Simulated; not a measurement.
Start of a relaxation of rock-salt TiN (1 1 1) on 3C silicon carbide (1 1 1) (film strained to the substrate, faces as cut), prepared with a machine-learned potential:

```
CELL_PARAMETERS angstrom
      3.09713     0.00000    -0.04820
      1.54856     2.68219    -0.08811
     -0.91758    -0.16855    25.34873
ATOMIC_POSITIONS crystal
  C  0.90340 0.99751 0.07042
  C  0.27069 0.34865 0.16979
  C  0.63508 0.69895 0.26972
  C  0.99636 0.06081 0.36975
  C  0.35609 0.42605 0.46974
  C  0.71315 0.79991 0.57133
  Si 0.56159 0.65705 0.04536
  Si 0.93036 0.00953 0.14580
  Si 0.29479 0.35916 0.24492
  Si 0.65612 0.72006 0.34454
  Si 0.01602 0.08445 0.44400
  Si 0.37249 0.45794 0.54274
  N  0.72486 0.82175 0.62695
  N  0.08099 0.19040 0.71764
  N  0.43910 0.55806 0.81155
  N  0.79792 0.92075 0.90581
  Ti 0.40097 0.50421 0.66970
  Ti 0.76116 0.87575 0.76374
  Ti 0.11724 0.23882 0.85607
  Ti 0.47727 0.60129 0.94641
```

The numbers are results of PBE (plane waves to 420 eV, PAW), not measurements. Scalar-relativistic, without spin–orbit coupling; the runs are not spin-polarised. Its k-point mesh 12×12×1, Fermi–Dirac width 0.05 eV.

Held fixed: cell quantities a, b, gamma; free forces relaxed under 0.04 eV/Å.

**Question.** What does it relax into, and how much energy is released?

**Answer.** The energy falls by 1.223 eV, and the end has space group Cm.

```
CELL_PARAMETERS angstrom
      3.09734     0.00269     0.03129
      1.54853     2.68173    -0.10167
     -0.27057    -0.67734    25.13023
ATOMIC_POSITIONS crystal
  C  0.17071 0.82624 0.06401
  C  0.47042 0.22652 0.16430
  C  0.77010 0.62708 0.26519
  C  0.06980 0.02763 0.36604
  C  0.36951 0.42812 0.46680
  C  0.66838 0.83012 0.56961
  Si 0.84579 0.47597 0.03852
  Si 0.14535 0.87667 0.13948
  Si 0.44504 0.27720 0.24029
  Si 0.74475 0.67772 0.34110
  Si 0.04445 0.07822 0.44188
  Si 0.34409 0.47876 0.54258
  N  0.64844 0.86971 0.62868
  N  0.95111 0.26459 0.72118
  N  0.25243 0.66208 0.81754
  N  0.55414 0.05882 0.91274
  Ti 0.30039 0.56609 0.67331
  Ti 0.60220 0.96249 0.76818
  Ti 0.90294 0.36110 0.86606
  Ti 0.20562 0.75595 0.95849
```
